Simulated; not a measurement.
## Predicting one run from its neighbours: the energy against the cutoff, AlN (R3m, 2 atoms in the cell)

```
CELL_PARAMETERS angstrom
      0.00000     2.20095     2.20095
      2.20095     0.00000     2.20095
      2.20095     2.20095     0.00000
ATOMIC_POSITIONS crystal
  Al 0.00656 0.00656 0.00656
  N  0.25000 0.25000 0.25000
```

Method of the run: PBEsol, PAW files made with PBE (plane waves).

Base settings: basis.ecutwfc = 420 eV; kpoints.mp_grid.grid = 10 10 10; hamiltonian.xc = pbesol; hamiltonian.pseudopotentials = {kind: paw} (the program's default PAW files); scf.occupations.method = fermi_dirac; scf.occupations.width = 0.05 eV.

The last step of the ladder, which sets the zero, is basis.ecutwfc = 1010 eV.

The starting cell has typed, rounded lattice constants, without a prior relaxation at this level. Its lattice was rescaled by up to half a per cent. One atom was moved a little off its site on purpose.

An empirical form for the window shown: the miss falls exponentially with the largest wave vector, which goes as √cutoff: ln(ΔF) = a + b·√cutoff.

| basis.ecutwfc | √cutoff (√eV) | F less the last step's (meV/atom) | ln of it |
|---|---|---|---|
| 230 eV | 15.166 | 741.52 | 6.609 |
| 250 eV | 15.811 | ? | ? |
| 295 eV | 17.176 | 120.81 | 4.794 |
| 335 eV | 18.303 | 37.09 | 3.613 |
| 380 eV | 19.494 | 8.28 | 2.114 |

Problem. Fit the line to the 4 rows given and predict the withheld one.

Solution. Means: x̄ = 17.535, ȳ = 4.2825. Σ(x − x̄)(y − ȳ) = -10.46 and Σ(x − x̄)² = 10.17, so b = -1.028 and a = ȳ − b·x̄ = 22.308; ΔF halves for each 0.67 in √cutoff. The largest residual of the fitted rows is 0.15. At x = 15.811 the line gives 6.054, that is 426 meV/atom. The run gave 439.85 meV/atom, a miss of 13.85 meV/atom (3 %). The table is a window of a longer ladder. The rows were chosen because the form fits them, the withheld one included, so this shows the method and is no test of the form.

Left out of this page: 10 runs of the series outside the window shown, repeating another row's setting, or not comparable.

Keys are those of the program.
